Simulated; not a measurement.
The starting structures come from a database of crystals and need not be the phases stable at ambient conditions.

Consider the following.

```yaml
crystal:
  lattice:
    - [3.99664, 0.00000, 0.00000]
    - [-1.99832, 3.46119, 0.00000]
    - [0.00000, 0.00000, 6.58677]
  atoms:
    - { symbol: Be, position: [0.66667, 0.33333, 0.50043] }
    - { symbol: Be, position: [0.33333, 0.66667, 0.00043] }
    - { symbol: Te, position: [0.66667, 0.33333, 0.87457] }
    - { symbol: Te, position: [0.33333, 0.66667, 0.37457] }
```

Space group of this cell: P6_3mc, wurtzite. The cell is taken as given.

The numbers are results of r2SCAN (plane waves, PAW), not measurements.

The current runs along the normal of the first two printed vectors; no spin-orbit coupling. Scaled by the factor s: the length along the current (ions clamped). Meshes 12×12×6 and 12×12 across the current in all rows.

| s | mean pressure (GPa) | slowest mid-gap decay constant κ (1/Å) |
|---|---|---|
| 0.97 | 1.6 | 0.183 |
| 1.00 | -0.4 | 0.174 |
| 1.03 | -1.9 | ? |

Problem. Take the slope of the slowest mid-gap decay constant κ against ln s from the two given rows, extrapolate to s = 1.03, and say what the run there gives.

Solution. Slope = (0.183 − 0.174) / ln 0.97 = -0.295 1/Å. The line gives 0.174 + (-0.295) × ln 1.03 = 0.165 1/Å. The run gives 0.163 1/Å, about 0.002 1/Å under the line, a miss hardly larger than the rounding of the values.
